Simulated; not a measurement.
The starting structures come from a database of crystals and need not be the phases stable at ambient conditions.

 Where the default PAW files enter, the runs use the earlier of the program's two default sets.

By LDA and PBEsol, the system below comes out a metal.

Data:

```
CELL_PARAMETERS angstrom
      4.13287     0.00000     0.00000
      0.00000     5.00875     0.00000
      2.06644     0.00000     3.57917
ATOMIC_POSITIONS crystal
  Fe 0.00000 0.00000 0.00000
  Fe 0.00000 0.50000 0.00000
  Fe 0.66667 0.25000 0.66667
  Fe 0.33333 0.75000 0.33333
  Ge 0.66667 0.75000 0.66667
  Ge 0.33333 0.25000 0.33333
```

Space group of this cell: P6_3/mmc. The cell is taken as given; by PBEsol its mean pressure is -8.8 GPa.

Signs of the converged moments (0: under 0.4 μB), in the order of the atoms: + + + + 0 0.

G/A is the ballistic (Sharvin) conductance of the perfect crystal per area, averaged over 0.1 eV about the Fermi level. The current runs along the normal of the first two printed vectors, the (100) plane. At single energies within 0.2 eV of the Fermi level, the base's G/A swings between 0.74 and 0.98, so differences of a few hundredths between runs needn't be trends with strain. All runs by the program, plane waves and PAW, without spin-orbit coupling; the base is PBEsol.

```
run                                                      mean pressure (GPa)  G/A, both spins (10¹⁵ S/m²)
-------------------------------------------------------  -------------------  ---------------------------
base                                                                    -8.8                         0.91
all lengths scaled by 0.98                                               0.5                         0.82
all lengths scaled by 1.02                                             -15.4                         0.86
lda in place of pbesol                                                 -16.4                         0.83
lengths across the current scaled by 0.98, ions clamped                 -3.1                         0.86
lengths across the current scaled by 1.02, ions clamped                -13.3                         0.90
lengths along the current scaled by 0.97, ions clamped                  -4.4                         0.89
lengths along the current scaled by 1.03, ions clamped                 -12.3                         0.88
```
